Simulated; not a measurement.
Antifluorite Li₂Te was calculated with rVV10 (PAW).

Numerical settings: plane-wave cutoff 520 eV, 10×10×10 k mesh, Fermi–Dirac smearing 0.01 eV, scalar-relativistic PAW data made under PBE.

Properties against volume:

```tsv
V (Å³/atom)	P (GPa)	direct gap at Γ (eV)	smallest gap on the k mesh (eV)
21.743	1.85	3.277	2.341
22.206	1.17	3.187	2.363
22.668	0.56	3.101	2.384
23.131	0.00	3.019	2.403
23.593	-0.50	2.940	2.420
24.056	-0.96	2.864	2.436
24.519	-1.37	2.792	2.450
```

The fundamental gap (2.40 eV at the equilibrium volume, with added k points) lies elsewhere than Γ–Γ.

Spin–orbit coupling is not included; with these elements it can move the gap by several tenths of an eV or more.
